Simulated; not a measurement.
Start of a relaxation of (MgTe)6/(CdTe)6 zinc blende (001) superlattice on CdTe +2.0% (MgTe held in this type, which need not be the stable form):

```xyz
24
Lattice="4.7734 0.0000 0.0000 0.0000 4.7734 0.0000 0.0000 0.0000 38.5813" Properties=species:S:1:pos:R:3 pbc="T T T"
Mg     0.0000     0.0000     0.0000
Te     2.3867     0.0000     1.5842
Mg     2.3867     2.3867     3.1684
Te     0.0000     2.3867     4.7526
Mg     0.0000     0.0000     6.3368
Te     2.3867     0.0000     7.9210
Mg     2.3867     2.3867     9.5052
Te     0.0000     2.3867    11.0893
Mg     0.0000     0.0000    12.6735
Te     2.3867     0.0000    14.2577
Mg     2.3867     2.3867    15.8419
Te     0.0000     2.3867    17.4261
Cd     0.0000     0.0000    19.0570
Te     2.3867     0.0000    20.6879
Cd     2.3867     2.3867    22.3189
Te     0.0000     2.3867    23.9498
Cd     0.0000     0.0000    25.5807
Te     2.3867     0.0000    27.2116
Cd     2.3867     2.3867    28.8425
Te     0.0000     2.3867    30.4734
Cd     0.0000     0.0000    32.1044
Te     2.3867     0.0000    33.7353
Cd     2.3867     2.3867    35.3662
Te     0.0000     2.3867    36.9971
```

Method: PBE (plane waves to 420 eV, PAW). No spin–orbit coupling. Its k-point mesh 5×5×1, Fermi–Dirac width 0.01 eV.

Held fixed: cell quantities a, b, angles; free forces relaxed under 0.02 eV/Å.

### Question
What does it relax into, and how much energy is released?

### Answer
The energy falls by 0.042 eV, and the end has space group P-4m2, which the start had and the run cannot lower.

```xyz
24
Lattice="4.7734 0.0000 0.0000 0.0000 4.7734 0.0000 0.0000 0.0000 37.8262" Properties=species:S:1:pos:R:3 pbc="T T T"
Mg     0.0000     0.0000     0.0539
Te     2.3867     0.0000     1.5959
Mg     2.3867     2.3867     3.1385
Te     0.0000     2.3867     4.6811
Mg     0.0000     0.0000     6.2235
Te     2.3867     0.0000     7.7659
Mg     2.3867     2.3867     9.3084
Te     0.0000     2.3867    10.8507
Mg     0.0000     0.0000    12.3934
Te     2.3867     0.0000    13.9359
Mg     2.3867     2.3867    15.4780
Te     0.0000     2.3867    17.0104
Cd     0.0000     0.0000    18.6275
Te     2.3867     0.0000    20.2378
Cd     2.3867     2.3867    21.8478
Te     0.0000     2.3867    23.4579
Cd     0.0000     0.0000    25.0686
Te     2.3867     0.0000    26.6791
Cd     2.3867     2.3867    28.2896
Te     0.0000     2.3867    29.9002
Cd     0.0000     0.0000    31.5103
Te     2.3867     0.0000    33.1203
Cd     2.3867     2.3867    34.7307
Te     0.0000     2.3867    36.3477
```
